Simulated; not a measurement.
## A computed series for Fe2As: response to strain

The parent structure is Fe₂As (space group P4/nmm, No. 129; a = 3.5701 Å, c = 5.7653 Å; ferromagnetic). Axes: x, y, z lie along a, b, c of the conventional cell.

Strains are applied to the cell and any free atomic positions relax; under biaxial strain the out-of-plane vector relaxes too.

The values are results of Kohn–Sham DFT with the PBEsol functional, run with PAW and 420 eV plane waves, no spin-orbit coupling, not measurements.

Candidates:
(a) biaxial strain +4.26 %, plane normal [001], relaxed out of plane
(b) biaxial strain +1.05 %, plane normal [001], relaxed out of plane
(c) isotropic strain −2.99 %

Base values:

The largest site moment is 2.15 μB.

**Question.** Order them by largest site moment, highest first.

**Answer.** (a) biaxial strain +4.26 %, plane normal [001], relaxed out of plane (2.49 μB), (b) biaxial strain +1.05 %, plane normal [001], relaxed out of plane (2.27 μB), (c) isotropic strain −2.99 % (1.57 μB)

Other magnetic orders, which the real material may have, were not ruled out. Without a gap, meshes like the base's 13×13×8 leave anisotropic stresses uncertain by several tenths of a GPa, and small strain energies with them. No phonon test of stability was made.
